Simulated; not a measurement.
A structure of Ni 3C slid on a slip plane (started ferromagnetic) off equilibrium:

```
CELL_PARAMETERS angstrom
      2.48948     0.00000     0.00000
     -1.24474     2.15596     0.00000
      0.00000     0.28746    18.29389
ATOMIC_POSITIONS crystal
  Ni 0.00000 0.00000 0.00000
  Ni 0.32593 0.65185 0.11111
  Ni 0.65185 0.30371 0.22222
  Ni 0.97778 0.95556 0.33333
  Ni 0.30370 0.60741 0.44444
  Ni 0.62963 0.25926 0.55556
  Ni 0.95556 0.91111 0.66667
  Ni 0.28148 0.56296 0.77778
  Ni 0.60741 0.21482 0.88889
```
Starting moments (μB, in the order of the record's atoms Ni Ni Ni Ni Ni Ni Ni Ni Ni): 0.7 0.7 0.7 0.7 0.7 0.7 0.7 0.7 0.7.

The numbers are results of PBE (plane waves to 420 eV, PAW), not measurements. No spin–orbit coupling. Its k-point mesh 27×27×5, Fermi–Dirac width 0.1 eV.

Problem. What forces act on the atoms (eV/Å, in the order given)?

Solution. 
| atom | Fx | Fy | Fz |
|---|---|---|---|
| Ni1 | 0.000 | -0.197 | 0.123 |
| Ni2 | 0.000 | -0.005 | 0.004 |
| Ni3 | 0.000 | -0.007 | -0.001 |
| Ni4 | 0.000 | -0.001 | 0.000 |
| Ni5 | 0.000 | 0.000 | 0.000 |
| Ni6 | 0.000 | 0.001 | 0.000 |
| Ni7 | 0.000 | 0.007 | 0.001 |
| Ni8 | 0.000 | 0.005 | -0.004 |
| Ni9 | 0.000 | 0.197 | -0.123 |
